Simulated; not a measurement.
## HfC: response to strain

Take HfC in the rock salt structure (space group Fm-3m, No. 225; relaxed with 0.1 eV smearing) as the base.

```xyz
2
Lattice="0.0000 2.3257 2.3257 2.3257 0.0000 2.3257 2.3257 2.3257 0.0000" Properties=species:S:1:pos:R:3 pbc="T T T"
Hf     0.0000     0.0000     0.0000
C      2.3257     2.3257     2.3257
```

Cartesian axes are those of the cell as printed.

Strains are applied to the cell and any free atomic positions relax; under biaxial strain the out-of-plane vector relaxes too.

Level of theory: plane-wave PAW DFT at the PBE level (unnamed code 420 eV), spin-orbit coupling left out.

Notes on the quantities. in-plane stress: mean in-plane stress (compression positive); energy relative to the base: free energy F.

| change | in-plane stress | volume per atom | energy relative to the base |
|---|---|---|---|
| base | – | 12.58 Å³ | 0 meV/atom |
| biaxial strain −2.50 %, plane normal [111], relaxed out of plane | +14.2 GPa | 12.11 Å³ | (withheld) |
| biaxial strain −2.08 %, plane normal [111], relaxed out of plane | +11.7 GPa | 12.19 Å³ | +18 meV/atom |
| biaxial strain −1.67 %, plane normal [111], relaxed out of plane | (withheld) | 12.27 Å³ | +12 meV/atom |
| biaxial strain −1.25 %, plane normal [111], relaxed out of plane | +6.8 GPa | 12.35 Å³ | (withheld) |
| biaxial strain −0.83 %, plane normal [111], relaxed out of plane | +4.5 GPa | 12.42 Å³ | +2.9 meV/atom |
| biaxial strain −0.42 %, plane normal [111], relaxed out of plane | +2.2 GPa | 12.50 Å³ | +0.7 meV/atom |
| biaxial strain +0.42 %, plane normal [111], relaxed out of plane | -2.1 GPa | 12.66 Å³ | +0.7 meV/atom |
| biaxial strain +1.67 %, plane normal [111], relaxed out of plane | -8.2 GPa | 12.89 Å³ | +11 meV/atom |
| biaxial strain +2.08 %, plane normal [111], relaxed out of plane | -10.0 GPa | 12.97 Å³ | +17 meV/atom |

Fill in the withheld entries from the trend.


- biaxial strain −2.50 %, plane normal [111], relaxed out of plane, energy relative to the base: +27 meV/atom
- biaxial strain −1.67 %, plane normal [111], relaxed out of plane, in-plane stress: +9.2 GPa
- biaxial strain −1.25 %, plane normal [111], relaxed out of plane, energy relative to the base: +6.6 meV/atom

No phonon test of stability was made. All final runs are without spin polarisation.
